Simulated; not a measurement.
Consider SiS2 (space group Ibam, No. 72; a = 5.803 Å, b = 9.892 Å, c = 5.546 Å; made of chains). Axes: x, y, z lie along a, b, c of the conventional cell.

Calculations: r2SCAN, no SOC.

The change: the cell is compressed by 1.13 % along z with no lateral relaxation, atoms relaxed at fixed cell.

Predict the stress tensor and what it implies for the stiffness.

Stress of the strained cell less that of the base (GPa, compression positive):
```
  -0.01    0.00    0.00
   0.00    0.04    0.00
   0.00    0.00    1.45
```

Then −Δσ_ii/ε with ε = -0.0113 gives relaxed-ion elastic constants: C33 ≈ 128 GPa.

No phonon test of stability was made. No dispersion term is included, though the crystal is made of layers, chains or molecules, so its spacings can come out too wide.
